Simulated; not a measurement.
A structure of graphene-covered Cu-slab on WSe2 (a run towards one local minimum of the spacing) (WSe2 trigonal-prismatic (1H); layers strained to one cell) off equilibrium:

```yaml
crystal:
  lattice:
    - [6.57095, 0.00000, 0.00000]
    - [-3.28548, 5.69061, 0.00000]
    - [0.00000, 0.00000, 33.48000]
  atoms:
    - { symbol: Se, position: [0.33333, 0.16667, 0.26882] }
    - { symbol: Se, position: [0.33333, 0.66667, 0.26882] }
    - { symbol: Se, position: [0.83333, 0.16667, 0.26882] }
    - { symbol: Se, position: [0.83333, 0.66667, 0.26882] }
    - { symbol: W, position: [0.16667, 0.33333, 0.31900] }
    - { symbol: W, position: [0.16667, 0.83333, 0.31900] }
    - { symbol: W, position: [0.66667, 0.33333, 0.31900] }
    - { symbol: W, position: [0.66667, 0.83333, 0.31900] }
    - { symbol: Se, position: [0.33333, 0.16667, 0.36918] }
    - { symbol: Se, position: [0.33333, 0.66667, 0.36918] }
    - { symbol: Se, position: [0.83333, 0.16667, 0.36918] }
    - { symbol: Se, position: [0.83333, 0.66667, 0.36918] }
    - { symbol: C, position: [0.23809, 0.04762, 0.45579] }
    - { symbol: C, position: [0.38095, 0.47619, 0.45579] }
    - { symbol: C, position: [0.52381, 0.90476, 0.45579] }
    - { symbol: C, position: [0.66667, 0.33333, 0.45579] }
    - { symbol: C, position: [0.80952, 0.76191, 0.45579] }
    - { symbol: C, position: [0.95238, 0.19048, 0.45579] }
    - { symbol: C, position: [0.09524, 0.61905, 0.45579] }
    - { symbol: C, position: [0.00000, 0.00000, 0.45579] }
    - { symbol: C, position: [0.14286, 0.42857, 0.45579] }
    - { symbol: C, position: [0.28571, 0.85714, 0.45579] }
    - { symbol: C, position: [0.42857, 0.28571, 0.45579] }
    - { symbol: C, position: [0.57143, 0.71429, 0.45579] }
    - { symbol: C, position: [0.71428, 0.14286, 0.45579] }
    - { symbol: C, position: [0.85714, 0.57143, 0.45579] }
    - { symbol: Cu, position: [0.23809, 0.04762, 0.54839] }
    - { symbol: Cu, position: [0.38095, 0.47619, 0.54839] }
    - { symbol: Cu, position: [0.52381, 0.90476, 0.54839] }
    - { symbol: Cu, position: [0.66667, 0.33333, 0.54839] }
    - { symbol: Cu, position: [0.80952, 0.76191, 0.54839] }
    - { symbol: Cu, position: [0.95238, 0.19048, 0.54839] }
    - { symbol: Cu, position: [0.09524, 0.61905, 0.54839] }
    - { symbol: Cu, position: [0.04762, 0.80952, 0.60932] }
    - { symbol: Cu, position: [0.19048, 0.23810, 0.60932] }
    - { symbol: Cu, position: [0.33333, 0.66667, 0.60932] }
    - { symbol: Cu, position: [0.47619, 0.09524, 0.60932] }
    - { symbol: Cu, position: [0.61905, 0.52381, 0.60932] }
    - { symbol: Cu, position: [0.76191, 0.95238, 0.60932] }
    - { symbol: Cu, position: [0.90476, 0.38095, 0.60932] }
    - { symbol: Cu, position: [0.00000, 0.00000, 0.67025] }
    - { symbol: Cu, position: [0.14286, 0.42857, 0.67025] }
    - { symbol: Cu, position: [0.28571, 0.85714, 0.67025] }
    - { symbol: Cu, position: [0.42857, 0.28571, 0.67025] }
    - { symbol: Cu, position: [0.57143, 0.71429, 0.67025] }
    - { symbol: Cu, position: [0.71428, 0.14286, 0.67025] }
    - { symbol: Cu, position: [0.85714, 0.57143, 0.67025] }
    - { symbol: Cu, position: [0.23809, 0.04762, 0.73118] }
    - { symbol: Cu, position: [0.38095, 0.47619, 0.73118] }
    - { symbol: Cu, position: [0.52381, 0.90476, 0.73118] }
    - { symbol: Cu, position: [0.66667, 0.33333, 0.73118] }
    - { symbol: Cu, position: [0.80952, 0.76191, 0.73118] }
    - { symbol: Cu, position: [0.95238, 0.19048, 0.73118] }
    - { symbol: Cu, position: [0.09524, 0.61905, 0.73118] }
```

These are PBE+D3(BJ) (plane waves to 420 eV, PAW) values and carry that method's errors. Spin–orbit coupling is left out. Its k-point mesh 6×6×1, Fermi–Dirac width 0.05 eV. A dipole correction is on.

What forces act on the atoms (eV/Å, in the order given)?


```csv
atom,Fx,Fy,Fz
Se1,0.006,0.000,-0.084
Se2,0.000,0.000,-0.076
Se3,-0.003,0.005,-0.084
Se4,-0.003,-0.005,-0.084
W5,0.006,0.012,-0.008
W6,0.007,-0.011,-0.008
W7,0.000,0.000,-0.044
W8,-0.013,0.000,-0.008
Se9,0.035,0.012,-0.646
Se10,0.000,0.000,-0.521
Se11,-0.028,0.024,-0.646
Se12,-0.007,-0.036,-0.646
C13,-0.041,-0.138,0.345
C14,0.076,-0.033,0.137
C15,-0.009,0.082,0.137
C16,0.000,0.000,0.150
C17,-0.099,0.105,0.345
C18,0.140,0.033,0.345
C19,-0.067,-0.049,0.137
C20,0.000,0.000,0.174
C21,-0.045,-0.079,0.102
C22,-0.046,0.078,0.102
C23,0.029,0.118,0.273
C24,0.090,0.001,0.102
C25,-0.116,-0.034,0.273
C26,0.088,-0.084,0.273
Cu27,0.002,0.004,-0.204
Cu28,0.000,0.001,-0.198
Cu29,0.000,-0.001,-0.198
Cu30,0.000,0.000,-0.201
Cu31,0.003,-0.004,-0.204
Cu32,-0.005,0.000,-0.204
Cu33,0.001,0.000,-0.198
Cu34,0.000,0.001,0.019
Cu35,-0.001,0.000,0.019
Cu36,0.000,0.000,0.020
Cu37,0.000,0.001,0.021
Cu38,0.001,0.000,0.021
Cu39,0.001,-0.001,0.019
Cu40,0.000,0.000,0.021
Cu41,0.000,0.000,-0.077
Cu42,0.000,0.001,-0.077
Cu43,0.001,0.000,-0.077
Cu44,0.000,0.000,-0.077
Cu45,0.000,-0.001,-0.077
Cu46,0.000,0.000,-0.077
Cu47,0.000,0.000,-0.077
Cu48,0.000,0.000,0.253
Cu49,0.000,0.000,0.253
Cu50,0.000,0.000,0.253
Cu51,0.000,0.000,0.252
Cu52,0.000,0.000,0.253
Cu53,0.000,0.000,0.253
Cu54,0.000,0.000,0.253
```
